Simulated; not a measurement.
The complex N vacancy + 1 H in zinc-blende BN (the N site; 1 H on the vacancy's neighbours) and its isolated parts, with the Fermi level 2.20 eV above the valence-band maximum, each in its stable bound charge state.

Method: PBE, PAW (plane waves to 420 eV). Set-up: 64-site cell; 2×2×2 shifted k-points; host gap 4.46 eV; charged states image-corrected; not converged in cell size.

```
defect                         charge  E_f, elements as references (eV)
-----------------------------  ------  --------------------------------
N vacancy (broken-bond start)      +1                              6.01
H interstitial                     +1                              4.21
N vacancy + 1 H                    +2                              7.12
```

Binding energy, the parts less the complex: 6.01 + 4.21 − (7.12) = 3.10 eV, bound.
